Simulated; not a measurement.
**Pressure series in CsPbCl3**

Consider CsPbCl3 in the cubic perovskite structure (space group Pm-3m, No. 221; a = 5.6731 Å).

Cell and atoms are relaxed at each pressure.

The values are results of r2SCAN, spin-orbit coupling left out, not measurements.

Notes on the quantities. electron mass: degenerate bands, along [100].

| change | band gap | electron mass | density |
|---|---|---|---|
| base | 2.46 eV | 0.12, 0.88, 0.88 mₑ (at R) | 4.06 g/cm³ |
| pressure −2 GPa | 2.83 eV | 0.14, 1.0, 1.0 mₑ (at R) | 3.67 g/cm³ |
| pressure −1 GPa | 2.64 eV | 0.13, 0.94, 0.94 mₑ (at R) | 3.88 g/cm³ |
| pressure 0.3 GPa | 2.40 eV | 0.12, 0.87, 0.87 mₑ (at R) | 4.11 g/cm³ |
| pressure 0.7 GPa | 2.34 eV | 0.11, 0.85, 0.85 mₑ (at R) | 4.17 g/cm³ |
| pressure 1.5 GPa | 2.20 eV | 0.11, 0.82, 0.82 mₑ (at R) | 4.28 g/cm³ |
| pressure 3 GPa | 1.97 eV | 0.10, 0.77, 0.77 mₑ (at R) | 4.47 g/cm³ |
| pressure 5 GPa | 1.69 eV | 0.092, 0.72, 0.72 mₑ (at R) | 4.69 g/cm³ |
| pressure 7.5 GPa | 1.36 eV | 0.079, 0.67, 0.67 mₑ (at R) | 4.92 g/cm³ |
| pressure 10 GPa | 1.05 eV | 0.067, 0.64, 0.64 mₑ (at R) | 5.13 g/cm³ |

Spin-orbit coupling, missing from the scalar runs, can matter with Pb. Load acts through the strain it causes; cell and atoms are relaxed under it. Effective masses come from finite differences of ±0.01 Å⁻¹. Whether these cells are dynamically stable was not tested. No other phases were tried under pressure. Many cubic perovskites are stable only at high temperature; tilts and polar distortions were not tested. This is not the structure that CsPbCl3 has at room temperature and ambient pressure.
